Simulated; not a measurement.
Functionals compared on the clean (0001) surface of hcp Ti in a 2x2 cell, in the program (plane waves, PAW). The structure was relaxed with PBE; the other rows are single points on it. Cutoff 420 eV (500 eV for r2SCAN).

Model: 16-atom slab, 6.8 Å thick at the start (thin: gaps and levels are the slab's own), 6x6x1 mesh, Fermi-Dirac 0.1 eV, dipole correction, 8 atoms held, the rest relaxed; start symmetry kept, larger cells not searched; no spin, no spin-orbit, no U. These notes are the PBE run's.

| functional | work function of the top face (eV) | rough cost of the single point |
|---|---|---|
| PBE | 4.39 | – |
| RPBE | 4.29 | around 30 core-seconds (rough) |
| r2SCAN | ___ | about 90 core-seconds (a rough figure) |

Question: Complete the blanks.

Answer: 
- r2SCAN, work function of the top face (eV): 4.52

The program is a first-principles code.
